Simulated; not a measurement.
Results of B3LYP (VWN-RPA form) (plane waves, PAW) for antifluorite Li2Se.

Settings: plane-wave cutoff 460 eV, 8×8×8 k mesh, Fermi–Dirac smearing 0.01 eV, scalar-relativistic PAW data made under PBE.

The cell has the measured lattice: a = 6.0019 Å, b = 6.0019 Å, c = 6.0019 Å, α = 90.00°, β = 90.00°, γ = 90.00°.

What does this level give for the band gap and smallest direct gap on the k points sampled?


- band gap: 4.44 eV (on the SCF k mesh) (indirect)
- smallest direct gap on the k points sampled: 4.90 eV

Note: cell and atoms aren't relaxed at this level (pressure 0.4 GPa).

Spin–orbit coupling is not included.

Static lattice: no zero-point or thermal effects.
